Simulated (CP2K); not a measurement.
Band structure of GeSe (Pnma, 8 atoms in the cell).

```yaml
crystal:
  lattice:
    - [11.36859, 0.00000, 0.00000]
    - [0.00000, 3.82506, 0.00000]
    - [0.00000, 0.00000, 4.71100]
  atoms:
    - { symbol: Ge, position: [0.12910, 0.25000, 0.11900] }
    - { symbol: Ge, position: [0.87090, 0.75000, 0.88100] }
    - { symbol: Ge, position: [0.37090, 0.75000, 0.61900] }
    - { symbol: Ge, position: [0.62910, 0.25000, 0.38100] }
    - { symbol: Se, position: [0.84928, 0.25000, 0.51547] }
    - { symbol: Se, position: [0.15072, 0.75000, 0.48453] }
    - { symbol: Se, position: [0.65072, 0.75000, 0.01547] }
    - { symbol: Se, position: [0.34928, 0.25000, 0.98453] }
```

Computed with CP2K with PBE, GPW, DZVP-MOLOPT-SR-GTH basis, GTH-PBE potentials (GTH_POTENTIALS).

Settings: CUTOFF = 400 Ry; REL_CUTOFF = 60 Ry; KPOINTS/SCHEME = MONKHORST-PACK 1 3 3; XC_FUNCTIONAL = PBE; Ge/BASIS_SET = DZVP-MOLOPT-SR-GTH-q4; Ge/POTENTIAL = GTH-PBE-q4; Se/BASIS_SET = DZVP-MOLOPT-SR-GTH-q6; Se/POTENTIAL = GTH-PBE-q6; METHOD = GPW; EPS_DEFAULT = 1e-11; EXTRAPOLATION = USE_GUESS; NGRIDS = 4; SCF_GUESS = ATOMIC; EPS_SCF = 1e-06.

The starting cell comes from a database of computed structures (which also holds hypothetical and non-ambient phases and stackings), without a prior relaxation at this level. Its lattice was rescaled by a random factor within 2.5 % of one. Values carry the incompleteness of an atom-centred basis.

Problem. Predict the gap along the standard path and the places of the band edges.

Solution. The gap along the path is 0.91 eV, direct at Γ to within 0.01 eV. Another conduction valley lies within 0.1 eV, so the order of the valleys is not sure.

Levels in eV from the top of the valence band on the SCF mesh, bands 17 to 21:
```json
[
 {"point": "Γ", "17": "-1.31", "18": "-0.94", "19": "-0.80", "20": "0.00", "21": "0.91"},
 {"point": "X", "17": "-1.64", "18": "-1.64", "19": "-1.30", "20": "-1.30", "21": "1.00"},
 {"point": "S", "17": "-1.76", "18": "-1.76", "19": "-1.31", "20": "-1.31", "21": "2.84"},
 {"point": "Y", "17": "-1.01", "18": "-1.01", "19": "-0.49", "20": "-0.49", "21": "1.41"},
 {"point": "Z", "17": "-1.49", "18": "-1.49", "19": "-0.39", "20": "-0.39", "21": "2.09"},
 {"point": "U", "17": "-1.63", "18": "-1.63", "19": "-1.63", "20": "-1.63", "21": "1.44"},
 {"point": "R", "17": "-1.33", "18": "-1.33", "19": "-1.33", "20": "-1.33", "21": "2.70"},
 {"point": "T", "17": "-0.76", "18": "-0.76", "19": "-0.54", "20": "-0.54", "21": "1.45"}
]
```

Higher empty bands are left out: an atom-centred basis made for the valence describes them poorly.
